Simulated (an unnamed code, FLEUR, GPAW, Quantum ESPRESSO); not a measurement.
## One structure in several programs: Te2Ru (Pnnm, 6 atoms in the cell)

Self-consistent single point.

```yaml
crystal:
  lattice:
    - [5.27597, 0.00000, 0.00000]
    - [0.00000, 6.37117, 0.00000]
    - [0.00000, 0.00000, 3.99973]
  atoms:
    - { symbol: Te, position: [0.21981, 0.36691, 0.00000] }
    - { symbol: Te, position: [0.78019, 0.63309, 0.00000] }
    - { symbol: Te, position: [0.71981, 0.13309, 0.50000] }
    - { symbol: Te, position: [0.28019, 0.86691, 0.50000] }
    - { symbol: Ru, position: [0.00000, 0.00000, 0.00000] }
    - { symbol: Ru, position: [0.50000, 0.50000, 0.50000] }
```

Shared settings, as the unnamed code writes them: kpoints.mp_grid.grid = 3 2 3; scf.occupations.method = fermi_dirac; scf.occupations.width = 0.01 eV. Potentials and cutoffs stand in the table.

```
code                                                                        model  pressure (GPa)  largest force (eV/Å)  gap on the mesh (eV)           cutoff
----------------  ---------------------------------------------------------------  --------------  --------------------  --------------------  ---------------
Quantum ESPRESSO             PBEsol, GBRV 1.5 ultrasoft (PBESOL) pseudopotentials            2.06                 0.074                 0.604            40 Ry
FLEUR             PBEsol, all-electron FLAPW (FLEUR), scalar-relativistic valence               –                 0.115                 0.575  Kmax 4.4 1/bohr
unnamed                                           PBEsol, PAW files made with PBE            0.53                 0.116                 0.573          default
GPAW                        PBEsol, GPAW PAW datasets PBEsol (made by gpaw-setup)           -0.47                 0.127                 0.572           600 eV
```

A dash marks a value that a program does not give, or that is left out as unsure.

Gaps are read on the mesh. Another mesh or the band path gives a smaller gap, so these values are not converged in the mesh.

On the unnamed code's run: spin-orbit coupling is off.

The spread over the programs that give each value: pressure within 2.53 GPa; largest force within 0.053 eV/Å; gap on the mesh within 0.032 eV.

FLEUR treats all electrons, but the usual bases taken here (sphere radii, linearisation, local orbitals, empty states) were not tested for convergence, so the values are no reference for the others. The unnamed code's pressure is given at a fixed set of plane waves, as the other plane-wave codes print theirs; with its correction for the finite basis it is 0.61 GPa.

On the base mesh (3 3 4) the same programs gave: the unnamed code pressure 0.44 GPa, gap on the mesh 0.454 eV; Quantum ESPRESSO pressure 1.97 GPa, gap on the mesh 0.533 eV; GPAW pressure -0.56 GPa, gap on the mesh 0.454 eV; FLEUR gap on the mesh 0.455 eV.

The values differ from the base mesh's, so the mesh still matters here: the table compares the programs at equal settings.

The starting cell comes from a database of computed structures (which also holds hypothetical and non-ambient phases and stackings), without a prior relaxation at this level. Its lattice was rescaled by a random factor within 2.5 % of one.

Left out of this page: CP2K (on another mesh).

Keys are those of the unnamed code.
